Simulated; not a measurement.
## ZnSiP2: carrier doping

Start from ZnSiP2 in the chalcopyrite structure (space group I-42d, No. 122).

```
CELL_PARAMETERS angstrom
     -2.68876     2.68876     5.23303
      2.68876    -2.68876     5.23303
      2.68876     2.68876    -5.23303
ATOMIC_POSITIONS crystal
  Zn 0.75000 0.25000 0.50000
  Zn 0.00000 0.00000 0.00000
  Si 0.25000 0.75000 0.50000
  Si 0.50000 0.50000 0.00000
  P  0.14181 0.12500 0.51681
  P  0.60819 0.62500 0.48319
  P  0.37500 0.85819 0.98319
  P  0.87500 0.39181 0.01681
```

Carriers are added at fixed cell with a uniform background; the Fermi–Dirac width is that of 300 K.

The values are results of r2SCAN, no spin-orbit coupling, not measurements.

Notes on the quantities. Fermi level from band edge: Fermi level relative to the doped band's edge (positive inside the band; to 0.05 eV).

```json
[
 {"variant": "undoped", "gap between the host's bands": "1.55 eV", "Fermi level from band edge": "–"},
 {"variant": "electrons 3.0×10^21 cm⁻³", "gap between the host's bands": "1.51 eV", "Fermi level from band edge": "+0.60 eV"},
 {"variant": "electrons 5.0×10^21 cm⁻³", "gap between the host's bands": "1.48 eV", "Fermi level from band edge": "+0.80 eV"},
 {"variant": "electrons 7.0×10^21 cm⁻³", "gap between the host's bands": "1.46 eV", "Fermi level from band edge": "+0.90 eV"},
 {"variant": "electrons 1.0×10^22 cm⁻³", "gap between the host's bands": "1.41 eV", "Fermi level from band edge": "+1.05 eV"},
 {"variant": "holes 3.0×10^21 cm⁻³", "gap between the host's bands": "[?]", "Fermi level from band edge": "[?]"},
 {"variant": "holes 5.0×10^21 cm⁻³", "gap between the host's bands": "1.64 eV", "Fermi level from band edge": "+0.55 eV"},
 {"variant": "holes 7.0×10^21 cm⁻³", "gap between the host's bands": "1.69 eV", "Fermi level from band edge": "+0.65 eV"},
 {"variant": "holes 1.0×10^22 cm⁻³", "gap between the host's bands": "1.76 eV", "Fermi level from band edge": "+0.70 eV"}
]
```

Q: Fill in the withheld entries from the trend.

A: 
- holes 3.0×10^21 cm⁻³, gap between the host's bands: 1.60 eV
- holes 3.0×10^21 cm⁻³, Fermi level from band edge: +0.45 eV

Carriers are added with a uniform compensating background; total energy and stress of such cells depend on the potential's zero and are not compared; many-body gap narrowing is missing at this level. Whether these cells are dynamically stable was not tested.
